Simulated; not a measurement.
Consider N vacancy in epsilon TaN, neutral cell. The step: a nearby N atom hops onto the vacant site; the atom moves 2.75 Å along (0.39, 0.60, 0.00) of the unit cell; the moving atom starts with neighbours Ta at 2.06, 4 Ta at 2.16 Å and ends with Ta at 2.05, 2 Ta at 2.16, 2 Ta at 2.18 Å. DFT values are from the program (plane-wave PAW, 420 eV unless said) in a cell of 72 host sites, spin-restricted, static, with no finite-size correction. Forms of the defect that were not tried may lie lower. For the PBE band: the saddle point's order was not checked.

```json
[
 {"Level": "PBE, a 2×2×3 k-point mesh shifted by half a step along c, band relaxed", "Forward barrier (eV)": "3.71", "Cost of the band or of the saddle's single point": "around 3 core-hours (rough)"},
 {"Level": "PBE, a 4×4×4 k-point mesh shifted by half a step along c, same geometries", "Forward barrier (eV)": "3.82", "Cost of the band or of the saddle's single point": "very roughly 14 core-minutes"},
 {"Level": "r2SCAN at 500 eV, a 2×2×3 k-point mesh shifted by half a step along c, same geometries", "Forward barrier (eV)": "3.88", "Cost of the band or of the saddle's single point": "around 5 core-minutes (rough)"}
]
```

The program is a quantum-chemistry and plane-wave code.
